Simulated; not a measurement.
## Cd2SnO4 under a change: biaxial strain +0.44 %, plane normal [001], relaxed out of plane

Base system: Cd2SnO4 (space group Pbam, No. 55; a = 5.5712 Å, b = 9.9287 Å, c = 3.1994 Å). Axes: x, y, z lie along a, b, c of the conventional cell.

Modification: tensile biaxial strain of 0.44 % in the plane normal to [001], as in epitaxy on a mismatched substrate; the out-of-plane cell vector and the atoms relax.

Calculations: PBEsol, no SOC. Γ-centred 5×3×8 mesh, Fermi–Dirac width 0.05 eV.

- Volume per atom: 12.71 Å³ (base 12.64 Å³)
- Space group: Pbam (No. 55) (base Pbam (No. 55))
- Shortest interatomic distance: 2.066 Å (base 2.061 Å)
- Pressure (mean of the normal stresses, compression positive): -0.78 GPa (base 0.00 GPa)
- Band gap: 0.46 eV (base 0.48 eV)
- Gap character: indirect, from midway between Z and T to Γ (base indirect, between the same points)
- Smallest direct gap: 0.47 eV (base 0.50 eV)
- Width of the top valence band: 0.48 eV (base 0.50 eV)
- Electron mass (principal values): 0.12, 0.13, 0.15 mₑ (at Γ) (base 0.12, 0.14, 0.15 mₑ (at Γ))
- Out-of-plane strain: -0.33 %
- Mean in-plane stress (compression positive): -1.2 GPa

Final structure (turned so that z lies along the plane normal):

```xyz
14
Lattice="5.5957 0.0000 0.0000 0.0000 9.9724 0.0000 0.0000 0.0000 3.1889" Properties=species:S:1:pos:R:3 pbc="T T T"
Cd     0.3370     3.2288     1.5945
Cd     5.2588     6.7436     1.5945
Cd     3.1348     1.7574     1.5945
Cd     2.4609     8.2150     1.5945
Sn     0.0000     0.0000     0.0000
Sn     2.7979     4.9862     0.0000
O      0.7516     8.0484     0.0000
O      4.8442     1.9239     0.0000
O      3.5494     6.9101     0.0000
O      2.0463     3.0622     0.0000
O      1.4707     5.3734     1.5945
O      4.1250     4.5990     1.5945
O      4.2685     9.5852     1.5945
O      1.3272     0.3872     1.5945
```

Masses are band curvatures over ±0.01 Å⁻¹ around the edge. Stability against distortions was not tested.
